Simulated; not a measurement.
Given:

End structure of Ru on the 1x1 (100) surface of fcc Cu, one in a 2x2 cell, started at the site 'hollow Cu-Cu-Cu-Cu over Cu at depth 1.8 Å':

```
CELL_PARAMETERS angstrom
      5.13360     0.00000     0.00000
      0.00000     5.13360     0.00000
      0.00000     0.00000    24.50000
ATOMIC_POSITIONS crystal
  Cu 0.25000 0.25000 0.39086
  Cu 0.25000 0.75000 0.39086
  Cu 0.75000 0.25000 0.39086
  Cu 0.75000 0.75000 0.39086
  Cu 0.00000 0.00000 0.46272
  Cu 0.00000 0.50000 0.46272
  Cu 0.50000 0.00000 0.46272
  Cu 0.50000 0.50000 0.46272
  Cu 0.25000 0.25000 0.53805
  Cu 0.25000 0.75000 0.53680
  Cu 0.75000 0.25000 0.53680
  Cu 0.75000 0.75000 0.53663
  Cu 0.99247 0.99247 0.61062
  Cu 0.99247 0.50753 0.61062
  Cu 0.50753 0.99247 0.61062
  Cu 0.50753 0.50753 0.61062
  Ru 0.25000 0.25000 0.67509
```

Slab: 17 atoms, 5.3 Å thick at the start under the adsorbate (thin: gaps and levels are the slab's own); k 6x6x1, smearing 0.1 eV, dipole-corrected; 8 atoms held, the rest relaxed; symmetry of the start imposed; spin-polarised, no spin-orbit, no U, no dispersion correction. At the end it is bonded to 4 Cu. In PBE it is, or lies within 0.03 eV of, the lowest of the starts that converged.

A negative adsorption energy means that the adsorbate is more stable on the surface than in its reference.

Q: Predict the change of the step from the bottom to the top vacuum level, against the clean slab from PBE run with an electronic-structure code.

A: -0.70 eV

Q: Give the work function of the top face at the level PBE.

A: 3.84 eV

Q: Give the adsorption energy against an atom of hcp Ru at the level PBE.

A: 2.98 eV

Q: Give the change of the work function at the level PBE.

A: -0.71 eV
